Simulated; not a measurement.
Data:

```
CELL_PARAMETERS angstrom
      0.00000     2.86476     2.86476
      2.86476     0.00000     2.86476
      2.86476     2.86476     0.00000
ATOMIC_POSITIONS crystal
  Al 0.00000 0.00000 0.00000
  As 0.75000 0.75000 0.75000
```

The numbers are results of r2SCAN with spin-orbit coupling, rigid bands (plane waves, PAW), not measurements. Condition of this run: hydrostatic pressure -2 GPa (the target of the relaxation). Geometry: cell and atoms relaxed with r2SCAN, then loaded as said.

Q: What conductivity effective mass do dilute holes have at 300 K?

A: 0.60 mₑ.

Q: What conductivity effective mass do dilute electrons have at 300 K?

A: 0.34 mₑ.

Q: And the band gap?

A: 1.76 eV at this level; semilocal functionals usually fall short of the measured gap.

Rigid bands, one relaxation time for all states, no polarons.
